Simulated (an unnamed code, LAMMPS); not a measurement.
# Random Si-Ge alloy, 5x5x5 cubic cells, lattice parameter by Vegard's rule

Cell 28.60 × 28.60 × 28.60 Å, Si143Ge857, 1000 atoms. Prepared with LAMMPS with Tersoff's 1989 multicomponent potential (SiCGe.tersoff): minimisation in the fixed cell, which this potential finds stretched (3.6 GPa of tension). The cell suits PBE, which finds only 0.2 GPa of tension in it, and is larger than that of the real alloy.

That structure was relaxed on with PBE, support functions at accuracy medium on the grid of 370 eV in the unnamed code. Basis: localised support functions (accuracy medium) on a full density matrix. k-points: zone centre alone; occupations: Fermi-Dirac, 0.020 eV; spin polarisation not allowed. No spin-orbit coupling.

Task: What does DFT change in the classical structure?

Result: The energy falls by 0.4 meV an atom over 2 steps; atoms move by 0.014 Å root mean square, 0.03 Å at most. Forces of the order of 0.01 eV/Å are left, so this is close to PBE's minimum but not fully at it.
```
quantity                                                     classical minimum  after DFT steps
-----------------------------------------------------------  -----------------  ---------------
4-fold atoms (%)                                                         100.0            100.0
spread of bond angles (°)                                                  0.7              0.9
```
